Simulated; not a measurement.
Consider the following.

```yaml
crystal:
  lattice:
    - [2.84378, 0.00000, 0.00000]
    - [1.42189, 2.46279, 0.00000]
    - [1.42189, -0.82093, 2.26120]
  atoms:
    - { symbol: Pt, position: [0.00000, 0.00000, 0.00000] }
```

No spin polarisation.

Method: PBE, PAW, cutoff 420 eV, spin-orbit coupling left out. Settings: 28×28×28 k-points, 0.1 eV Fermi–Dirac smearing.

**Question.** What band gap does the calculation give?

**Answer.** Zero.

**Question.** What space group does the calculation give?

**Answer.** R-3m (No. 166).

**Question.** Estimate the mean in-plane stress (compression positive).

**Answer.** -3.6 GPa.

The cells carry an imposed strain or load. Whether these cells are dynamically stable was not tested. All final runs are without spin polarisation. The cell was made from Pt in the fcc (Cu type) structure (space group Fm-3m, No. 225) by this change: biaxial strain +1.25 %, plane normal [111], relaxed out of plane.
